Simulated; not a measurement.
Base system: a 12-atom supercell of Ir in the fcc (Cu type) structure (space group Fm-3m, No. 225; a = 3.8450 Å) at its relaxed geometry.

The values are results of plane-wave PAW DFT at the r2SCAN level (unnamed code 500 eV), spin-orbit coupling left out, earlier PAW set, not measurements.

Base values:

The pressure is 0.1 GPa.

Perturbation: one Li atom is added in an open site, starting 1.92 Å from the nearest host atom, atoms relaxed at fixed cell, starting from a slightly rattled geometry.

**Question.** What happens to the final site of the added atom, pressure and largest displacement of a host atom from its site in the perfect cell?

**Answer.** The final site of the added atom amounts to 6 Ir at 2.06 Å (octahedral); the pressure rises by 21.36 GPa, from 0.1 GPa to 21.4 GPa; the largest displacement of a host atom from its site in the perfect cell amounts to 0.14 Å.

In so small a cell the defect repeats every few ångströms: this is an ordered compound, not a dilute defect. All final runs are without spin polarisation. The defect cell is not spin-polarised.
